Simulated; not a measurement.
Rock-salt LaN, treated with LDA (plane waves, PAW).

Numerical settings: plane-wave cutoff 520 eV, 12×12×12 k mesh, Fermi–Dirac smearing 0.01 eV, scalar-relativistic PAW data made under PBE.

Cell (relaxed at this level):

```
LaN
1.0
    0.00000     2.60871     2.60871
    2.60871     0.00000     2.60871
    2.60871     2.60871     0.00000
La N
1 1
Cartesian
  0.00000   0.00000   0.00000
  2.60871   2.60871   2.60871
```

Give the computed bulk modulus.


* **bulk modulus**: 136 GPa

The run finds no gap.

Spin–orbit coupling is not included; it can open a gap where bands touch, and shift volumes and moduli.

Static lattice: no zero-point or thermal effects.

It cost very roughly 50 core-seconds of CPU time.
